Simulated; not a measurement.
**Amorphous Ge24Te24**

It comes from a melt-quench run on a machine-learned potential (CHGNet), relaxed afterwards by DFT. The hot cell started wider than the set density and was brought back towards it in steps. It is the lowest in DFT energy of 4 quenches. It is a model cell: composition and starting density were chosen by hand, and all elements were melted together. The geometry includes D3(BJ) dispersion.

Calculation: PBE-D3(BJ), scalar-relativistic without spin-orbit coupling, PAW (unnamed code default set, large-core Te) (plane waves to 420 eV). Geometry, pressure, stress and energy are those of the PBE run. Its sampling: a 2×2×2 Γ-centred mesh; Fermi-Dirac width 0.05 eV; no spin polarisation. The levels at the Fermi energy are partly filled. A closed spacing in one fast-quenched cell at PBE doesn't show the material to be a metal.

* **Number of atoms in the cell**: 48
* **Density (volume relaxed, with D3(BJ))**: 5.93 g/cm^3
* **Volume per atom**: 28.02 Å³
* **Pressure on a 2×2×2 Γ-centred mesh**: 0.22 GPa
* **Largest force and stress component on that mesh (the relaxation ran on one k-point at (1/4, 1/4, 1/4))**: 0.31 eV/Å and 0.6 GPa
* **Energy relative to rhombohedral GeTe (lowest mix at this level among the phases computed, not always the ambient ones)**: 168 meV/atom
* **Gap on a 2×2×2 Γ-centred mesh (PBE)**: within the smearing (under twice its width)

Neighbours within Ge-Ge 2.85 Å, Ge-Te 3.16 Å, Te-Te 3.31 Å count as bonded.

```yaml
Mean coordination of Ge: 4.00 (8 with 3, 9 with 4, 6 with 5, 1 with 6)
Mean coordination of Te: 3.58 (1 with 2, 10 with 3, 11 with 4, 2 with 5)
Mean Ge-Te bond: 2.866 Å (spread 0.116 Å, 80 counted)
Mean Ge-Ge bond: 2.667 Å (spread 0.047 Å, 8 counted)
```

Its density started from a set value of 5.60 g/cm³. The quench (nominally 42 K/ps over its main leg) was far faster than any real one, so the model tends to hold more defects than a real film. A cell of this size samples the disorder only roughly. The volume was free in the relaxation, at fixed shape. Stress components on the final sampling reach 0.6 GPa. On a 2×2×2 Γ-centred mesh force components of up to 0.31 eV/Å stay, since the relaxation ran on one k-point at (1/4, 1/4, 1/4).
